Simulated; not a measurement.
Output of an unnamed-code run (abridged):

```
WARN dft: RAYON_NUM_THREADS=1 ignored (pool sized by the plan → 1); use --threads N
Pseudopotentials: kind: paw
Pseudopotential: Ti, paw, valence charge 12
Pseudopotential: Zn, paw, valence charge 12
Crystal: 4 atoms, lattice volume = 65.209 Å³
Basis set: ecut = 420 eV, 1307 PW (Γ), exchange–correlation on 72×72×72 points (8 copies of the dense FFT grid, shifted against one another)
Bands: 31, of which v1, the nominal top of the filled ones, is band 24 counted from 1 (23 counted from 0)
Symmetry: 8 space group operations
Space group: I4mm (ITA 107), of the structure as read, at distance tolerance 4.0e-5 Å
Magnetic group: BNS 107.227 (UNI 887), of the structure as read, at distance tolerance 4.0e-5 Å
k-points: 59 of 512 (time reversal used)
PAW frozen core: Ti, regenerated for the run's functional, and the local potential with it
PAW frozen core: Zn, regenerated for the run's functional, and the local potential with it
Initial density: superposition of atomic densities (chi_scale 0.1, normalization cell)
Starting moments: Σ|m| = 3 μB on 3 of 4 sites
Initial wavefunctions: pseudopotential atomic-orbital guess
Eigensolver: davidson
Functional: x = pbesol(κ = 0.804, μ = 0.12345679012345678), c = pbesol(β = 0.046)
SCF iter   1: F=—  HF=-10704.617355 eV  |F-HF|=—  |Δ(HF+E_count)|=         —  Δρ=7.05e-2 (↑7.05e-2 ↓4.73e-2)  dr2=4.42e0  dr2_m=1.06e0  M=0.443 μB ∫|m|=0.535 μB  β_m=0.30  ethr=3.10e-3  ⟨swp⟩=4.4  Hψ=12427  notcnv=0
Mixer restart at iter 1: flushing history
all-band conjugate gradients solve this SCF's bands
preconditioner: auto → Kerker (q_TF=auto, 2.592 Å⁻¹)
spin=Collinear: Kerker preconditioning applied to the charge; magnetization (m = ρ↑ − ρ↓) channel mixes plain (no charge-response kernel on spin).
SCF iter   2: F=—  HF=-10703.516703 eV  |F-HF|=—  |Δ(HF+E_count)|=    1.10e0  Δρ=4.30e-2 (↑4.30e-2 ↓2.53e-2)  dr2=1.08e0  dr2_m=5.52e-1  M=0.406 μB ∫|m|=0.470 μB  β_m=0.42  ethr=3.10e-3  ⟨swp⟩=2.0  Hψ=6814  notcnv=0
SCF iter   3: F=—  HF=-10703.123738 eV  |F-HF|=—  |Δ(HF+E_count)|=   3.93e-1  Δρ=2.00e-2 (↑2.00e-2 ↓1.86e-2)  dr2=5.42e-1  dr2_m=1.41e-1  M=0.282 μB ∫|m|=0.319 μB  β_m=0.46  ethr=2.25e-3  ⟨swp⟩=2.6  Hψ=6608  notcnv=0
SCF iter   4: F=—  HF=-10703.113922 eV  |F-HF|=—  |Δ(HF+E_count)|=   9.82e-3  Δρ=6.50e-3 (↑3.48e-3 ↓6.50e-3)  dr2=7.74e-2  dr2_m=7.40e-3  M=0.120 μB ∫|m|=0.139 μB  β_m=0.68  ethr=1.13e-3  ⟨swp⟩=2.1  Hψ=5940  notcnv=0
SCF iter   5: F=—  HF=-10703.112302 eV  |F-HF|=—  |Δ(HF+E_count)|=   1.62e-3  Δρ=2.46e-3 (↑2.37e-3 ↓2.46e-3)  dr2=6.85e-3  dr2_m=1.64e-4  M=0.026 μB ∫|m|=0.039 μB  β_m=0.84  ethr=1.61e-4  ⟨swp⟩=2.0  Hψ=6830  notcnv=0
SCF iter   6: F=—  HF=-10703.115779 eV  |F-HF|=—  |Δ(HF+E_count)|=   3.48e-3  Δρ=6.29e-4 (↑6.01e-4 ↓6.29e-4)  dr2=4.29e-4  dr2_m=6.61e-5  M=0.018 μB ∫|m|=0.023 μB  β_m=0.87  ethr=1.43e-5  ⟨swp⟩=2.0  Hψ=4952  notcnv=0
SCF iter   7: F=—  HF=-10703.115659 eV  |F-HF|=—  |Δ(HF+E_count)|=   1.20e-4  Δρ=2.01e-4 (↑1.57e-4 ↓2.01e-4)  dr2=3.79e-5  dr2_m=9.93e-6  M=0.007 μB ∫|m|=0.012 μB  β_m=0.93  ethr=8.95e-7  ⟨swp⟩=2.0  Hψ=5091  notcnv=0
SCF iter   8: F=—  HF=-10703.115686 eV  |F-HF|=—  |Δ(HF+E_count)|=   2.73e-5  Δρ=1.22e-4 (↑1.22e-4 ↓6.91e-5)  dr2=6.46e-6  dr2_m=3.82e-6  M=0.004 μB ∫|m|=0.007 μB  β_m=0.92  ethr=7.90e-8  ⟨swp⟩=2.0  Hψ=6760  notcnv=0
SCF iter   9: F=—  HF=-10703.115689 eV  |F-HF|=—  |Δ(HF+E_count)|=   3.31e-6  Δρ=5.21e-5 (↑4.44e-5 ↓5.21e-5)  dr2=1.14e-6  dr2_m=1.05e-6  M=0.002 μB ∫|m|=0.004 μB  β_m=0.96  ethr=1.35e-8  ⟨swp⟩=2.0  Hψ=6743  notcnv=0
SCF iter  10: F=—  HF=-10703.115689 eV  |F-HF|=—  |Δ(HF+E_count)|=   5.97e-8  Δρ=2.17e-5 (↑2.17e-5 ↓9.13e-6)  dr2=8.28e-7  dr2_m=4.57e-8  M=-0.000 μB ∫|m|=0.001 μB  β_m=0.98  ethr=2.37e-9  ⟨swp⟩=2.2  Hψ=6123  notcnv=0
SCF iter  11: F=—  HF=-10703.115689 eV  |F-HF|=—  |Δ(HF+E_count)|=   1.61e-7  Δρ=5.09e-6 (↑4.49e-6 ↓5.09e-6)  dr2=2.18e-8  dr2_m=8.68e-9  M=-0.000 μB ∫|m|=0.000 μB  β_m=0.99  ethr=1.72e-9  ⟨swp⟩=2.0  Hψ=4698  notcnv=0
SCF iter  12: F=—  HF=-10703.115689 eV  |F-HF|=—  |Δ(HF+E_count)|=   2.05e-9  Δρ=4.83e-6 (↑2.51e-6 ↓4.83e-6)  dr2=5.76e-8  dr2_m=1.14e-9  M=-0.000 μB ∫|m|=0.000 μB  β_m=0.99  ethr=4.54e-11  ⟨swp⟩=2.0  Hψ=6665  notcnv=0
SCF iter  13: F=—  HF=-10703.115689 eV  |F-HF|=—  |Δ(HF+E_count)|=   1.11e-8  Δρ=1.20e-6 (↑1.20e-6 ↓1.18e-6)  dr2=1.70e-9  dr2_m=3.18e-10  M=-0.000 μB ∫|m|=0.000 μB  β_m=0.95  ethr=4.54e-11  ⟨swp⟩=2.1  Hψ=5330  notcnv=0
SCF iter  14: F=-10703.115689 eV  HF=-10703.115689 eV  |F-HF|=1.98e-9  |Δ(HF+E_count)|=  1.16e-10  Δρ=7.74e-7 (↑7.74e-7 ↓5.92e-7)  dr2=2.16e-9  dr2_m=2.06e-11  M=-0.000 μB ∫|m|=0.000 μB  ethr=3.54e-12  ⟨swp⟩=1.1  Hψ=9277  notcnv=0
SCF 1 converged in 14 iterations: F = -10703.115689 eV  dr2 = 2.16e-9
WARN: the starting moments were not kept: the SCF closed with an absolute magnetisation of 1.7e-5 μB, where they sum to 3 μB in size (3 sites) …
SCF converged after 14 iterations
Magnetization: -0.0000 μB (24.0000 up, 24.0000 down)
Absolute magnetization: 0.0000 μB (∫|ρ↑−ρ↓|, with the PAW one-centre terms)
Spin contamination: 0.0000 ħ² per cell (⟨S²⟩ above its minimum at these occupations)
Per-site moments (μB) at R_I (Å): [(-1.6467278925704852e-6, 1.1487673560942704), (-1.646727892774926e-6, 1.1487673560942704), (-8.209279262438028e-6, 1.1489525073825688), (3.045380179458656e-7, 1.1489525073825688)]
Free energy (F): -10703.115689 eV
Harris-Foulkes:  -10703.115689 eV  (|F-HF|=1.98e-9)
Internal energy: -10702.976477 eV  (E = F + TS)
E sigma→0 (E₀):  -10703.046083 eV
Entropy (-TS):   -0.139212 eV (-34.803 meV/atom)
Fermi energy:    12.867158 eV
--- Per-component energies (eV) ---
  E_band       = -399.550931
  E_kinetic    = 949.288323
  E_local      = -3906.312405  (includes V_loc(G=0)·N_el)
  E_nonlocal   = 637.069555
  E_hartree    = 1618.244993
  E_xc         = -427.569105
  E_vxc        = -419.291092  (∫ρ·V_xc dr)
  E_paw        = -4851.996092  (= ΣΔE_a)
  E_vpaw       = -896.795513  (= ΣTr[D̂ρ^β])
  E_aug_tail   = -0.000013  (compensation charges beyond the density's cutoff)
  E_ewald      = -4722.917242
  E_core_change = 1.215508  (= ΣΔE_core)
  E_smearing   = -0.139212  (= −TS)
  E_closure    = 0.000000  (closes the sum)
  Σ components = -10703.115689   (vs F -10703.115689, Δ=0.00e0)
--- Forces (eV/Å), atoms counted from 1 ---
  atom   1  Ti     0.00000000    -0.00000000     0.09964896
  atom   2  Ti    -0.00000000    -0.00000000     0.09964896
  atom   3  Ti     0.00000000     0.00000000    -0.26953321
  atom   4  Zn    -0.00000000    -0.00000000     0.07023428
  max |Σ_I F_I| component: 1.01e-6 eV/Å
--- Stress (GPa, compression-positive) ---
       -4.441053       0.000000       0.000000
        0.000000      -4.441053       0.000000
        0.000000       0.000000      -5.167557
  P = ⅓ Tr σ = -4.6832 GPa (-46.832 kbar)
  The stress holds the Pulay correction. Without it, at fixed plane waves, as pw.x and ABINIT print it: P = -4.7103 GPa
--- Band table (eV; the first three rows and the last of 118) ---
  k-point 0 ↑: bands = ["-43.4798", "-43.3469", "-43.2810", "-20.0396", "-19.9487", "-19.9487", "-19.8380", "-19.8380", "-19.7084", "-19.4962", "-19.4622", "-19.4622", "5.6052", "6.1068", "6.1286", "6.1332", "6.2106", "6.2106", "10.7842", "10.9120", [...]
  k-point 1 ↑: bands = ["-43.4696", "-43.3469", "-43.2908", "-20.0470", "-19.9371", "-19.8926", "-19.8611", "-19.8417", "-19.6770", "-19.5434", "-19.5012", "-19.4570", "5.9338", "6.1425", "6.1510", "6.1608", "6.1964", "6.2135", "10.9515", "11.1144", [...]
  k-point 2 ↑: bands = ["-43.4447", "-43.3470", "-43.3144", "-20.0786", "-19.9489", "-19.8910", "-19.8552", "-19.7234", "-19.6939", "-19.6285", "-19.5250", "-19.4459", "6.1315", "6.1585", "6.2048", "6.2120", "6.2245", "6.8967", "10.4548", "11.6292", [...]
  k-point 58 ↓: bands = ["-43.4238", "-43.4033", "-43.2812", "-20.0398", "-20.0398", "-19.8403", "-19.7263", "-19.7263", "-19.7110", "-19.7010", "-19.4808", "-19.4808", "6.0376", "6.0844", "6.1517", "6.1649", "6.1649", "7.2436", "8.6085", "10.6344", [...]
```

The structure:

```
CELL_PARAMETERS angstrom
     -1.96921     1.96921     4.20397
      1.96921    -1.96921     4.20397
      1.96921     1.96921    -4.20397
ATOMIC_POSITIONS crystal
  Ti 0.75000 0.25000 0.50000
  Ti 0.25000 0.75000 0.50000
  Ti 0.50595 0.50595 0.00000
  Zn 0.00000 0.00000 0.00000
```
Moments meant for the start (each program seeds them in its own way; μB, in the order of the atoms Ti Ti Ti Zn): 1.0 1.0 1.0 0.0.

Task: What input produced this log?

Result: Other spellings and defaults could give the same log, and not every line can be read from it. The input that was run (DFT, PBEsol, plane waves, default PAW files made with PBE):

Unnamed-code input:
```yaml
crystal:
  lattice:
    - [-1.96921500, 1.96921500, 4.20397400]
    - [1.96921500, -1.96921500, 4.20397400]
    - [1.96921500, 1.96921500, -4.20397400]
  atoms:
    - { symbol: Ti, position: [0.75000000, 0.25000000, 0.50000000], spin: 1.0 }
    - { symbol: Ti, position: [0.25000000, 0.75000000, 0.50000000], spin: 1.0 }
    - { symbol: Ti, position: [0.50594700, 0.50594700, 0.00000000], spin: 1.0 }
    - { symbol: Zn, position: [0.00000000, 0.00000000, 0.00000000] }
basis:
  ecutwfc: 420.0
kpoints:
  mp_grid: { grid: [8, 8, 8] }
hamiltonian:
  xc: pbesol
  pseudopotentials: { kind: paw }
magnetization:
  spin_polarized: true
scf:
  occupations: { method: fermi_dirac, width: 0.1 }
output:
  forces: true
  eigenvalues: true
  stress: true
```

The starting cell comes from a database of computed structures (which also holds hypothetical and non-ambient phases and stackings), without a prior relaxation at this level. Its lattice was rescaled by up to half a per cent. One atom was moved a little off its site on purpose. The starting moments vanished: the run ended non-magnetic. The program warned that a starting moment was not kept. With a pressure of about -5 GPa the cell is away from its equilibrium volume at this level. The unnamed code's pressure includes its estimate of the finite-basis (Pulay) stress.

The unnamed code is an electronic-structure program.
